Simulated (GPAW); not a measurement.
# A short convergence ladder for MoW (Cmm2, 2 atoms in the cell)

```
MoW
1.0
    1.57139    -2.22313     0.00000
    1.57139     2.22313     0.00000
    0.00000     0.00000     4.46416
Mo W
1 1
Cartesian
  0.00000   0.00000   0.05000
  1.57139   0.00000   2.23208
```

Base method: PBEsol, GPAW PAW datasets PBEsol (made by gpaw-setup) (plane waves; GPAW 25.7.0).

Base settings: mode = pw; ecut = 550 eV; xc = PBEsol; kpts = 5 5 3; mesh shift (steps) = 0 0 0; occupations.name = fermi-dirac; occupations.width = 0.1 eV; nbands = -8; symmetry.symmorphic = false; symmetry.tolerance = 0.0005.

Core times come from one kind of shared machine, to one figure; runs under 30 s give none.

**The relaxed cell against the cutoff**

On MoW (Cmmm, 2 atoms in the cell): atoms on their sites.

In this ladder: convergence.density = 1e-05 e/electron; optimizer = BFGS; fmax = 0.03 eV/Å.

The mesh stays at the base's, so the ladder's end is converged at best in this setting alone.

Only quantities that move along the ladder and can be compared are tabulated.

```csv
ecut,relaxed volume (Å³/atom),relaxation steps,core time / last (rough)
275 eV,15.158,4,0.4
330 eV,15.320,4,0.3
385 eV,15.443,4,0.5
470 eV,15.505,4,0.4
550 eV,15.514,4,0.5
660 eV,15.519,4,0.8
825 eV,15.520,4,0.7
1100 eV,15.519,4,1
```

Coarsest ecut that holds the relaxed volume within 0.031 Å³/atom of the last step, with all finer ones: 470 eV, at about 0.4 of the last step's time; the step before is off by 0.076 Å³/atom.

At the lowest cutoff the cell relaxes to a volume 2.3 % smaller than at the highest.

On the base run: the starting cell comes from a database of computed structures (which also holds hypothetical and non-ambient phases and stackings), without a prior relaxation at this level. Its lattice was rescaled by up to half a per cent. One atom was moved a little off its site on purpose. Spin polarisation is off. Without a gap this mesh is coarse (it stands for a supercell whose shortest vector is 13 Å).
